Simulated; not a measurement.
Adsorption energy and surface dipole of F on the (100) surface of silicon (p(2x2) alternately buckled dimers; a constructed slab, bottom: monofluoride dimers), one in a cell of 60 Å², started at the site 'hollow Si-Si-Si-Si over Si at depth 3.0 Å #2', worked from the runs' numbers; total energies count from the potentials' own zero.

The numbers are results of r2SCAN, at the PBE geometry (plane waves to 500 eV, PAW), not measurements.

Slab: 37 atoms, 11.1 Å thick at the start with caps and adatoms under the adsorbate (thin: gaps and levels are the slab's own); k 3x3x1, smearing 0.01 eV, dipole-corrected; single point; no symmetry held, on the structure that PBE left; spin-polarised, ending with about 1.0 μB a cell; orders that need a larger cell were not tried, no spin-orbit, no U, no dispersion correction. The program's check for a lower electronic state was not made. At the end it is bonded to Si. In PBE it is, or lies within 0.03 eV of, the lowest of the starts that converged; the order may differ at this level.

| quantity | value |
|---|---|
| slab with the adsorbate | -24497.322 eV |
| clean slab, same cell and mesh | -23685.735 eV |
| reference, ½ F2(g) | -806.853 eV |
| area of the cell | 59.84 Å² |
| change of the step from the bottom to the top vacuum level | 0.302 eV |

Task: What is the adsorption energy against this reference?

Result: E(slab + adsorbate) − E(slab) − E(reference) = -4.73 eV, so in this state the adsorbate is more stable than in the reference, at a coverage of 1.67 a nm².

Task: What dipole does adsorption add to the slab along the outward normal (Helmholtz relation, ε₀ = 0.005526 e/(V·Å))?

Result: p = −ε₀·A·ΔV = -0.100 e·Å = -0.48 D; its negative end points to the vacuum, which raises the vacuum level.
